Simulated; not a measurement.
**Several settings converged on the (001) slab of Zr (cut from a parent of space group no. 194; 4 atoms in the cell)**

```
Zr
1.0
    3.24615     0.00000     0.00000
   -1.62308     2.81125     0.00000
    0.00000     0.00000    21.76362
Zr
4
Cartesian
  1.62308   0.93708   7.00001
  0.00000   1.87417   9.58781
  1.62308   0.93708  12.17572
  0.00000   1.87417  14.76361
```

Base method: PBE (plane waves, PAW).

Base settings: basis.ecutwfc = 420 eV; kpoints.mp_grid.grid = 11 11 1; hamiltonian.xc = pbe; hamiltonian.pseudopotentials = {kind: paw} (the program's default PAW files); scf.occupations.method = gaussian; scf.occupations.width = 0.1 eV.

The count of work is k-points × plane waves × bands × iterations; it is no time. 

**The vacuum**

The mesh stays at the base's, so the ladder's end is converged at best in this setting alone.

Only quantities that move along the ladder and can be compared are tabulated.

```tsv
vacuum between outermost atoms (Å)	free energy less the last step's (meV/atom)	largest difference of a force vector from the last step's (eV/Å)	count of work / last
3.0	-419.59	1.208	0.24
4.0	-194.08	1.117	0.31
5.0	-64.10	0.488	0.38
6.0	-17.93	0.177	0.42
7.0	-4.58	0.055	0.45
8.0	-1.34	0.022	0.47
10.0	-0.14	0.004	0.54
12.0	-0.01	0.001	0.60
14.0	0.00	0.000	0.66
17.0	-0.01	0.000	0.75
20.0	-0.01	0.000	0.84
25.0	0.00	0.000	0.99
30.0	0.00	0.000	1.0
```

Smallest vacuum between outermost atoms (Å) that holds the forces within 0.02 eV/Å of the last step, with all finer ones: 10.0; the step before is off by 0.022 eV/Å.

Smallest vacuum between outermost atoms (Å) that holds the free energy within 2 meV/atom of the last step, with all finer ones: 8.0; the step before is off by 4.6 meV/atom.

**The depth of the slab**

On the (001) slab of Zr (cut from a parent of space group no. 194; 2 atoms in the cell), and deeper slabs.

Surface energy = (E_slab − N e_bulk)/2A, with e_bulk from the bulk crystal on its finest mesh (392 k-points); errors per atom of slab and bulk, whose meshes differ, grow with N.

The mesh stays at the base's, so the ladder's end is converged at best in this setting alone.

Only quantities that move along the ladder and can be compared are tabulated.

```tsv
atoms	unrelaxed surface energy (J/m²)	count of work / last
2	1.672	0.063
4	1.705	0.17
6	1.693	0.28
8	1.692	0.51
10	1.688	0.63
12	1.691	1.0
```

Smallest size that holds the unrelaxed surface energy within 0.01 J/m² of the last step, with all finer ones: 6, at 0.28 of the last step's count of work; the step before is off by 0.014 J/m².

On the base run: the starting cell has typed, rounded lattice constants, without a prior relaxation at this level. The slab is cut from that crystal, and its faces are unrelaxed. Its lattice was rescaled by up to half a per cent.

Left out of this page: 1 run of the series outside the window shown, repeating another row's setting, or not comparable.

Keys are those of the program.
